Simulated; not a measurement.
Output of an unnamed-code run (abridged):

```
WARN basis.ecutwfc = 420 eV, the default
WARN dft: RAYON_NUM_THREADS=1 ignored (pool sized by the plan → 1); use --threads N
Pseudopotentials: kind: paw
Pseudopotential: Sr, paw, valence charge 10
Pseudopotential: Sb, paw, valence charge 15
Pseudopotential: N, paw, valence charge 5
Crystal: 5 atoms, lattice volume = 140.200 Å³
Basis set: ecut = 420 eV, 2777 PW (Γ), exchange–correlation on 72×72×72 points (8 copies of the dense FFT grid, shifted against one another)
Bands: 30, of which v1, the nominal top of the filled ones, is band 25 counted from 1 (24 counted from 0)
Symmetry: 48 space group operations
Space group: Pm-3m (ITA 221), of the structure as read, at distance tolerance 5.2e-5 Å
k-points: 10 of 125
PAW frozen core: Sr, regenerated for the run's functional, and the local potential with it
PAW frozen core: Sb, regenerated for the run's functional, and the local potential with it
PAW frozen core: N, regenerated for the run's functional, and the local potential with it
Initial density: superposition of atomic densities (chi_scale 0.1, normalization cell, long waves kept (reshape's long-wave potential 0.00 eV rms))
Initial wavefunctions: pseudopotential atomic-orbital guess
Eigensolver: davidson
Functional: x = pbesol(κ = 0.804, μ = 0.12345679012345678), c = pbesol(β = 0.046)
SCF iter   1: F=—  HF=-17269.707474 eV  |F-HF|=—  |Δ(HF+E_count)|=         —  Δρ=3.46e-2  dr2=4.53e0  ethr=3.10e-3  ⟨swp⟩=11.4  Hψ=1895  notcnv=0
all-band conjugate gradients solve this SCF's bands
preconditioner: auto → Resta (q_TF=auto, 2.298 Å⁻¹)
SCF iter   2: F=—  HF=-17268.605914 eV  |F-HF|=—  |Δ(HF+E_count)|=    1.10e0  Δρ=1.94e-2  dr2=1.12e0  ethr=3.10e-3  ⟨swp⟩=3.0  Hψ=682  notcnv=0  defer=8
SCF iter   3: F=—  HF=-17268.317418 eV  |F-HF|=—  |Δ(HF+E_count)|=   2.88e-1  Δρ=7.84e-3  dr2=2.17e-1  ethr=2.23e-3  ⟨swp⟩=3.1  Hψ=521  notcnv=0  defer=8
SCF iter   4: F=—  HF=-17268.293249 eV  |F-HF|=—  |Δ(HF+E_count)|=   2.42e-2  Δρ=7.03e-3  dr2=7.18e-2  ethr=4.33e-4  ⟨swp⟩=3.2  Hψ=440  notcnv=0  defer=8
SCF iter   5: F=—  HF=-17268.281261 eV  |F-HF|=—  |Δ(HF+E_count)|=   1.20e-2  Δρ=1.41e-3  dr2=5.45e-3  ethr=1.44e-4  ⟨swp⟩=2.5  Hψ=500  notcnv=0  defer=8
SCF iter   6: F=—  HF=-17268.280663 eV  |F-HF|=—  |Δ(HF+E_count)|=   5.98e-4  Δρ=3.55e-4  dr2=2.59e-4  ethr=1.09e-5  ⟨swp⟩=3.3  Hψ=551  notcnv=0  defer=8
SCF iter   7: F=—  HF=-17268.280690 eV  |F-HF|=—  |Δ(HF+E_count)|=   2.67e-5  Δρ=8.05e-5  dr2=1.45e-5  ethr=5.19e-7  ⟨swp⟩=2.2  Hψ=379  notcnv=0  defer=8
SCF iter   8: F=—  HF=-17268.280625 eV  |F-HF|=—  |Δ(HF+E_count)|=   6.51e-5  Δρ=1.64e-5  dr2=3.55e-7  ethr=2.90e-8  ⟨swp⟩=2.2  Hψ=523  notcnv=0  defer=8
SCF iter   9: F=-17268.280625 eV  HF=-17268.280625 eV  |F-HF|=1.93e-9  |Δ(HF+E_count)|=   1.03e-7  Δρ=3.94e-6  dr2=1.46e-8  ethr=2.00e-10  ⟨swp⟩=14.0  Hψ=1792  notcnv=0
SCF 1 converged in 9 iterations: F = -17268.280625 eV  dr2 = 1.46e-8
SCF converged after 9 iterations
Free energy (F): -17268.280625 eV
Harris-Foulkes:  -17268.280625 eV  (|F-HF|=1.93e-9)
Internal energy: -17268.280604 eV  (E = F + TS)
E sigma→0 (E₀):  -17268.280615 eV
Entropy (-TS):   -0.000021 eV (-0.004 meV/atom)
Fermi energy:    8.559097 eV
--- Per-component energies (eV) ---
  E_band       = -430.370222
  E_kinetic    = 989.792085
  E_local      = -3827.670419  (includes V_loc(G=0)·N_el)
  E_nonlocal   = 1130.981135
  E_hartree    = 1210.026078
  E_xc         = -678.428569
  E_vxc        = -632.190573  (∫ρ·V_xc dr)
  E_paw        = -12513.401276  (= ΣΔE_a)
  E_vpaw       = -511.335941  (= ΣTr[D̂ρ^β])
  E_aug_tail   = 0.000900  (compensation charges beyond the density's cutoff)
  E_ewald      = -3580.343535
  E_core_change = 0.762998  (= ΣΔE_core)
  E_smearing   = -0.000021  (= −TS)
  E_closure    = -0.000000  (closes the sum)
  Σ components = -17268.280625   (vs F -17268.280625, Δ=0.00e0)
--- Forces (eV/Å), atoms counted from 1 ---
  atom   1  Sr    -0.00000000     0.00000000     0.00000000
   [... zero for the other atoms too ...]
  max |Σ_I F_I| component: 3.06e-29 eV/Å
--- Stress (GPa, compression-positive) ---
       -1.697888       0.000000       0.000000
        0.000000      -1.697888       0.000000
        0.000000       0.000000      -1.697888
  P = ⅓ Tr σ = -1.6979 GPa (-16.979 kbar)
  The stress holds the Pulay correction. Without it, at fixed plane waves, as pw.x and ABINIT print it: P = -1.7452 GPa
--- Band table (eV; the first three rows and the last of 10) ---
  k-point 0: bands = ["-26.4935", "-26.3869", "-26.3869", "-19.4766", "-19.4766", "-19.4766", "-19.4736", "-19.4736", "-8.8540", "-8.8540", "-8.8540", "-8.5637", "-8.5637", "-8.5637", "-8.1945", "-8.1945", "-8.1945", "-3.3896", "-0.2484", "7.4719", [...]
  k-point 1: bands = ["-26.4845", "-26.3957", "-26.3868", "-19.4766", "-19.4766", "-19.4766", "-19.4737", "-19.4735", "-8.8263", "-8.8228", "-8.8228", "-8.5754", "-8.5754", "-8.5690", "-8.2917", "-8.2160", "-8.2160", "-3.2185", "-0.1485", "6.5123", [...]
  k-point 2: bands = ["-26.4637", "-26.4163", "-26.3866", "-19.4767", "-19.4767", "-19.4766", "-19.4738", "-19.4733", "-8.7541", "-8.7541", "-8.7431", "-8.6115", "-8.6115", "-8.5777", "-8.4813", "-8.2517", "-8.2517", "-2.9350", "0.0274", "5.6135", [...]
  k-point 9: bands = ["-26.4282", "-26.4180", "-26.4180", "-19.4766", "-19.4766", "-19.4766", "-19.4732", "-19.4732", "-9.1813", "-8.8680", "-8.8594", "-8.8594", "-8.4059", "-8.4059", "-8.3953", "-8.1026", "-8.1026", "-2.1858", "0.0887", "5.9850", [...]
```

The structure:

```
CELL_PARAMETERS angstrom
      5.19497     0.00000     0.00000
      0.00000     5.19497     0.00000
      0.00000     0.00000     5.19497
ATOMIC_POSITIONS crystal
  Sr 0.00000 0.50000 0.50000
  Sr 0.50000 0.00000 0.50000
  Sr 0.50000 0.50000 0.00000
  Sb 0.00000 0.00000 0.00000
  N  0.50000 0.50000 0.50000
```

**Question.** What input produced this log?

**Answer.** Other spellings and defaults could give the same log, and not every line can be read from it. The input that was run (DFT, PBEsol, plane waves, PAW files made with PBE):

Unnamed-code input:
```yaml
crystal:
  lattice:
    - [5.194970, 0.000000, 0.000000]
    - [0.000000, 5.194970, 0.000000]
    - [0.000000, 0.000000, 5.194970]
  atoms:
    - { symbol: Sr, position: [0.000000, 0.500000, 0.500000] }
    - { symbol: Sr, position: [0.500000, 0.000000, 0.500000] }
    - { symbol: Sr, position: [0.500000, 0.500000, 0.000000] }
    - { symbol: Sb, position: [0.000000, 0.000000, 0.000000] }
    - { symbol: N, position: [0.500000, 0.500000, 0.500000] }
kpoints:
  mp_grid: { grid: [5, 5, 5] }
hamiltonian:
  xc: pbesol
  pseudopotentials: { paw: { folder: ./paw }, kind: paw }
scf:
  occupations: { method: fermi_dirac, width: 0.02 }
output:
  forces: true
  eigenvalues: true
  stress: true
```

The starting cell comes from a database of computed structures (which also holds hypothetical and non-ambient phases and stackings), without a prior relaxation at this level. Spin-orbit coupling is off. The unnamed code's pressure includes its estimate of the finite-basis (Pulay) stress.

The unnamed code is a quantum-chemistry and plane-wave program.
